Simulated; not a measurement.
Start from an 8-atom supercell of TiAl3 (space group I4/mmm, No. 139; a = 3.846 Å, c = 8.619 Å) at its relaxed geometry.

Calculations: PBE (plane waves to 420 eV, PAW, spin-orbit coupling left out), earlier PAW set.

Before the change:

```
Item       Result
--------  -------
Pressure  0.0 GPa
```

One thing is altered: a neutral Al interstitial (started 1.92 Å from the nearest host atom), atoms relaxed at fixed cell, starting from a slightly rattled geometry.

Task: Estimate the effect on the largest displacement of a host atom from its site in the perfect cell, pressure and final site of the added atom.

Result: The largest displacement of a host atom from its site in the perfect cell comes out as 1.10 Å; the pressure goes from zero to 24.4 GPa; the final site of the added atom comes out as 5 Al at 2.21–2.33 Å and 5 Ti at 2.94–3.20 Å.

In so small a cell the defect repeats every few ångströms: this is an ordered compound, not a dilute defect. All final runs are without spin polarisation. The defect cell is not spin-polarised.

The program is a first-principles code.
